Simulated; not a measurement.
**BP (model structure, started from the trigonal high-pressure CdTe type, P3₁21, No. 152, and relaxed to P6₄22, No. 181; 6 atoms in the cell): properties by level of theory**

```tsv
level (code)	lattice constant a (Å)	lattice parameter c (Å)	cohesive energy (eV/atom)	band gap (eV)
LDA	3.240	6.901	(withheld)	0.00
PBE	3.279	6.996	4.80	0.04
PBEsol	3.260	(withheld)	(withheld)	0.00
r²SCAN	(withheld)	7.005	(withheld)	(withheld)
r²SCAN+rVV10	3.273	6.996	4.88	0.20
```

Problem. Complete the blanks.

Solution. 
- LDA, cohesive energy (eV/atom): 5.77
- PBEsol, lattice parameter c (Å): 6.940
- PBEsol, cohesive energy (eV/atom): 5.28
- r²SCAN, lattice constant a (Å): 3.276
- r²SCAN, cohesive energy (eV/atom): 4.72
- r²SCAN, band gap (eV): 0.23

Computed values are for a static lattice. A gap of zero means that the bands touch or overlap; how far they overlap is not shown.  Lattice parameters are each level's own equilibrium values. Band gaps are at the level's own equilibrium cell, except LDA's, which is at the PBEsol cell. Cutoffs and k meshes differ between the levels. The program's density-functional and Hartree–Fock values are scalar-relativistic unless marked +SOC, with PAW data made under PBE.

The program's density-functional and Hartree–Fock values are scalar-relativistic unless marked +SOC, with PAW data made under PBE.

Static lattice: no zero-point or thermal effects.

A model structure was made by putting elements into a prototype or built by hand; it is no filed structure, need not be a known phase, and can be a saddle point held by its symmetry.
